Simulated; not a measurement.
Take CsPbCl$_{3}$ in the cubic perovskite structure (space group Pm-3m, No. 221; a = 5.736 Å) as the base. Axes: x, y, z lie along the cube axes.

Computed with PBE/PAW, no spin-orbit coupling.

For the base:

```
Property     Value
--------  --------
Pressure  0.00 GPa
```

The change: biaxial strain +2.00 %, plane normal [111], relaxed out of plane (Cartesian); in-plane vectors clamped, the third vector and the atoms free.

Question: Estimate the effect on the electron mass, out-of-plane strain and pressure.

Answer: The electron mass amounts to 0.24 mₑ out of plane, 0.34 mₑ in plane (at R); the out-of-plane strain comes out as -2.50 %; the pressure (mean of the normal stresses, compression positive) goes from zero to -0.31 GPa.

With Pb present, leaving out spin-orbit coupling can change the band edges. The levels and masses belong to the bands next to the band gap. Masses are band curvatures over ±0.01 Å⁻¹ around the edge. No phonon test of stability was made. Many cubic perovskites are stable only at high temperature; tilts and polar distortions were not tested. This is not the structure that CsPbCl3 has at room temperature and ambient pressure.
